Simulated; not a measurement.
## A computed series for TiCo2: pressure series

The reference is TiCo₂ in the cubic Laves (MgCu2 type) structure (space group Fd-3m, No. 227; non-magnetic).

```yaml
crystal:
  lattice:
    - [0.00000, 3.27660, 3.27660]
    - [3.27660, 0.00000, 3.27660]
    - [3.27660, 3.27660, 0.00000]
  atoms:
    - { symbol: Ti, position: [0.00000, 0.00000, 0.00000] }
    - { symbol: Ti, position: [0.25000, 0.25000, 0.25000] }
    - { symbol: Co, position: [0.12500, 0.62500, 0.62500] }
    - { symbol: Co, position: [0.62500, 0.62500, 0.12500] }
    - { symbol: Co, position: [0.62500, 0.12500, 0.62500] }
    - { symbol: Co, position: [0.62500, 0.62500, 0.62500] }
```

Cell and atoms are relaxed at each pressure.

Computed with PBEsol (plane waves to 420 eV, PAW, no spin-orbit coupling).

```
pressure (GPa)  volume per atom (Å³/atom)
--------------  -------------------------
-2                                 11.830
-1                                 11.777
0                                  11.726
0.3                                11.711
0.7                                11.691
3                                       ?
5                                  11.486
7.5                                11.376
10                                 11.270
```

Task: Fit the third-order Birch–Murnaghan form P(V) = (3B₀/2)[(V₀/V)^(7/3) − (V₀/V)^(5/3)]·[1 + (3/4)(B₀′ − 4)((V₀/V)^(2/3) − 1)] (squares taken in P) to the rows shown and predict the withheld row.

Result: Least squares on the printed values gives V₀ = 11.726 Å³/atom, B₀ = 231 GPa, B₀′ = 4.3; this predicts 11.579 Å³/atom, and the run gives 11.579 Å³/atom, in agreement.

Load acts through the strain it causes; cell and atoms are relaxed under it. No phonon test of stability was made. No other phases were tried under pressure. Starting moments died away, wholly or in part, for the base; another magnetic solution may exist. The final runs are not spin-polarised.

The program is a quantum-chemistry and plane-wave code.
